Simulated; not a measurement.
Subject: the energy of configuration A over configuration B. The value is E(A) − E(B).

Cell A: a slab of WC (P-6m2) cut along (0001), 37 atoms, hexagonal cell of 8.77 Å (66.5 Å²), symmetry P3m1 within 0.02 Å, 5.1 Å thick under 17 Å of vacuum, in-plane vectors held at the crystal's; planes from bottom to top: W9 | C9 | W9 | C9 | Rh, its two faces unlike (dipole correction applied); added, foreign or displaced atoms, above the top plane: Rh bound to 3 C at 1.97 Å; spin state with PBE: no moments, k-point mesh 3×3×1.
```xyz
37
Lattice="8.7661 0.0000 0.0000 -4.3830 7.5917 0.0000 0.0000 0.0000 21.6562" Properties=species:S:1:pos:R:3 pbc="T T T"
W      0.0026    -0.0015     8.1112
C      0.0003     1.6872     9.4169
W      0.0030    -0.0017    10.9837
C      0.0071     1.6912    12.0746
W     -1.4610     2.5336     8.1112
C     -1.4610     4.2309     9.4247
W     -1.4610     2.5340    10.9837
C     -1.4610     4.2031    12.0866
W     -2.9227     5.0607     8.1110
C     -2.9105     6.7415     9.4248
W     -2.9137     5.0659    10.9753
C     -2.9346     6.7554    12.0866
W      2.9220     0.0008     8.1110
C      2.9220     1.6874     9.4282
W      2.9220    -0.0097    10.9753
C      2.9220     1.6925    12.1464
W      1.4617     2.5309     8.1012
C      1.4614     4.2174     9.4282
W      1.4442     2.5209    10.9320
C      1.4658     4.2148    12.1464
W      0.0007     5.0607     8.1110
C     -0.0115     6.7415     9.4248
W     -0.0084     5.0659    10.9753
C      0.0126     6.7554    12.0866
W      5.8415    -0.0015     8.1112
C      5.8437     1.6872     9.4169
W      5.8410    -0.0017    10.9837
C      5.8369     1.6912    12.0746
W      4.3824     2.5309     8.1012
C      4.3827     4.2174     9.4282
W      4.3998     2.5209    10.9320
C      4.3783     4.2148    12.1464
W      2.9220     5.0604     8.1012
C      2.9220     6.7478     9.4169
W      2.9220     5.0805    10.9320
C      2.9220     6.7399    12.0746
Rh     2.9220     3.3741    13.1632
```

Cell B: a slab of WC (P-6m2) cut along (0001), 37 atoms, hexagonal cell of 8.77 Å (66.5 Å²), symmetry P3m1 within 0.02 Å, 5.3 Å thick under 16 Å of vacuum, in-plane vectors held at the crystal's; planes from bottom to top: W9 | C9 | W9 | C9 | Rh, its two faces unlike (dipole correction applied); added, foreign or displaced atoms, above the top plane: Rh bound to 3 C at 2.01 Å; spin state with PBE: no moments, k-point mesh 3×3×1.
```yaml
crystal:
  lattice:
    - [8.76609, 0.00000, 0.00000]
    - [-4.38304, 7.59165, 0.00000]
    - [0.00000, 0.00000, 21.65620]
  atoms:
    - { symbol: W, position: [0.99885, 0.99888, 0.37435] }
    - { symbol: C, position: [0.11141, 0.22237, 0.43362] }
    - { symbol: W, position: [0.00138, 0.00132, 0.50679] }
    - { symbol: C, position: [0.12516, 0.22925, 0.56058] }
    - { symbol: W, position: [0.99885, 0.33330, 0.37435] }
    - { symbol: C, position: [0.11084, 0.55582, 0.43546] }
    - { symbol: W, position: [0.00137, 0.33339, 0.50679] }
    - { symbol: C, position: [0.11267, 0.55400, 0.55768] }
    - { symbol: W, position: [0.00000, 0.66667, 0.37464] }
    - { symbol: C, position: [0.11084, 0.88835, 0.43546] }
    - { symbol: W, position: [0.00000, 0.66667, 0.50634] }
    - { symbol: C, position: [0.11267, 0.89201, 0.55768] }
    - { symbol: W, position: [0.33336, 0.99888, 0.37435] }
    - { symbol: C, position: [0.44429, 0.22237, 0.43362] }
    - { symbol: W, position: [0.33328, 0.00132, 0.50679] }
    - { symbol: C, position: [0.43742, 0.22925, 0.56058] }
    - { symbol: W, position: [0.33333, 0.33333, 0.37094] }
    - { symbol: C, position: [0.44429, 0.55526, 0.43362] }
    - { symbol: W, position: [0.33333, 0.33333, 0.49889] }
    - { symbol: C, position: [0.43742, 0.54150, 0.56058] }
    - { symbol: W, position: [0.33336, 0.66781, 0.37435] }
    - { symbol: C, position: [0.44428, 0.88881, 0.43551] }
    - { symbol: W, position: [0.33328, 0.66529, 0.50679] }
    - { symbol: C, position: [0.44238, 0.88786, 0.55760] }
    - { symbol: W, position: [0.66667, 0.00000, 0.37508] }
    - { symbol: C, position: [0.77786, 0.22239, 0.43551] }
    - { symbol: W, position: [0.66667, 0.00000, 0.50757] }
    - { symbol: C, position: [0.77881, 0.22428, 0.55760] }
    - { symbol: W, position: [0.66778, 0.33330, 0.37435] }
    - { symbol: C, position: [0.77831, 0.55582, 0.43546] }
    - { symbol: W, position: [0.66534, 0.33339, 0.50679] }
    - { symbol: C, position: [0.77466, 0.55400, 0.55768] }
    - { symbol: W, position: [0.66778, 0.66781, 0.37435] }
    - { symbol: C, position: [0.77786, 0.88881, 0.43551] }
    - { symbol: W, position: [0.66534, 0.66529, 0.50679] }
    - { symbol: C, position: [0.77881, 0.88786, 0.55760] }
    - { symbol: Rh, position: [0.33333, 0.33333, 0.61778] }
```

Computed with an electronic-structure code (plane waves, PAW), its PAW set soft_1, cutoff 420 eV. The structures are at rest with PBE, within the held lattices. Neutral cells; Fermi-Dirac smearing of at most 0.05 eV in the solids, energies taken to zero width. Larger cells are relaxed from a start prepared with the learned potential CHGNet, on a coarser mesh till forces fall under 0.03 eV/Å, which some starts already meet. A dispersion term (D3(BJ), or D4 for r2SCAN) was computed beside these levels and is taken off wherever the name lacks it. Space groups of crystals are read within 0.01 Å. Nuclei at rest; no vibrational terms. The structures are the rest points that the relaxations reached, not proven lowest. The runs are scalar-relativistic, without spin-orbit coupling. No correction for cell size. Cell A has symmetry P3m1 within 0.02 Å and got no random move, so less symmetric positions, which may lie lower, weren't tried. Cell B has symmetry P3m1 within 0.02 Å and got no random move, so less symmetric positions, which may lie lower, weren't tried.

Task: Estimate the value that PBE returns for this input.

Result: -0.23 eV for A less B, so A lies lower.

The program is an electronic-structure code.
